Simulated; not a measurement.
The reference is MoSe₂ (space group P6_3/mmc, No. 194; a = 3.305 Å, c = 13.091 Å; layered, stacked along the Cartesian z axis).

Level of theory: DFT with r2SCAN+rVV10, PAW potentials and a 500 eV plane-wave cutoff, no SOC, earlier PAW set.

Base values:

- Gap between the host's bands: 0.99 eV

It is then changed as follows: electron doping at 5.0×10^21 cm⁻³ (0.619 per cell), with a uniform compensating background at fixed cell and a 300 K Fermi–Dirac width.

### Question
How does this affect the Fermi level from band edge?

### Answer
The Fermi level relative to the doped band's edge (positive inside the band; to 0.05 eV) comes out as +0.40 eV.

### Question
How does this affect the gap between the host's bands?

### Answer
The gap between the host's bands falls by 0.04 eV, from 0.99 eV to 0.95 eV.

Carriers are added with a uniform compensating background; total energy and stress of such cells depend on the potential's zero and are not compared; many-body gap narrowing is missing at this level. No phonon test of stability was made.
